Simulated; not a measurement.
Starting structure for a constructed model of the (111) surface of fcc Ag, p(2x2) layer of Se, one a cell, on the site that continues the host's stacking (bottom of the slab: a bare face, its two planes held).

```
CELL_PARAMETERS angstrom
      5.86677     0.00000     0.00000
     -2.93338     5.08077     0.00000
      0.00000     0.00000    30.50000
ATOMIC_POSITIONS crystal
  Ag 0.16667 0.83333 0.26775
  Ag 0.16667 0.33333 0.26775
  Ag 0.66667 0.83333 0.26775
  Ag 0.66667 0.33333 0.26775
  Ag 0.33333 0.66667 0.34627
  Ag 0.33333 0.16667 0.34627
  Ag 0.83333 0.66667 0.34627
  Ag 0.83333 0.16667 0.34627
  Ag 0.50000 0.50000 0.42480
  Ag 0.50000 0.00000 0.42480
  Ag 0.00000 0.50000 0.42480
  Ag 0.00000 0.00000 0.42480
  Ag 0.66667 0.33333 0.50333
  Ag 0.66667 0.83333 0.50333
  Ag 0.16667 0.33333 0.50333
  Ag 0.16667 0.83333 0.50333
  Ag 0.83333 0.16667 0.58186
  Ag 0.83333 0.66667 0.58186
  Ag 0.33333 0.16667 0.58186
  Ag 0.33333 0.66667 0.58186
  Ag 0.00000 0.00000 0.66039
  Ag 0.00000 0.50000 0.66039
  Ag 0.50000 0.00000 0.66039
  Ag 0.50000 0.50000 0.66039
  Se 0.16667 0.83333 0.73225
```

The numbers are results of PBE (plane waves to 420 eV, PAW), not measurements.

Slab: 25 atoms, 14.2 Å thick at the start with caps and adatoms; k 8x8x1, smearing 0.1 eV, dipole-corrected; 8 atoms held, the rest relaxed; symmetry of the start imposed; no spin, no spin-orbit, no U. Held atoms (counted from 1): 1, 2, 3, 4, 5, 6, 7, 8.

Question: Which atoms move most when this structure relaxes, how far, and what energy is gained?

Answer: the energy falls by 0.32 eV. It is one candidate, not shown to be the stable structure of the face. Moves over a fifth of the largest (Å, atoms counted from 1):

```csv
atom,Δx,Δy,Δz
Se25,0.00,0.00,-0.35
Ag24,0.00,0.00,-0.08
```

Path of the relaxation:

```csv
step,E − E_final (eV),largest force component (eV/Å)
1,0.316,1.722
2,0.042,0.548
3,0.006,0.128
4,0.000,0.020
5,0.000,0.001
```
